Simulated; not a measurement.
Ge (Fd-3m) (unnamed code without spin-orbit coupling). The PBE cell:

Space group Fd-3m, origin choice 1 (No. 227); a = b = c = 5.7616 Å, α = β = γ = 90.00°

```json
[
 {"atom": "Ge", "site": "8a", "symmetry": "-43m", "x": "0.0000", "y": "0.0000", "z": "0.0000"}
]
```
(The calculation used a cell of 2 atoms; values per cell refer to that cell.)

Task: PBE and PBEsol resolve no band gap here. What does HSE06 give?

Result: HSE06: band gap 0.77 eV, electron conductivity mass 0.121 mₑ at 300 K (the density-of-states mass is 0.51 mₑ) (cell relaxed with PBEsol). If the better level is right, the cheaper fails in kind, and carrier masses and densities can't be taken from it.

The comparison is between levels of theory, not with measurement.
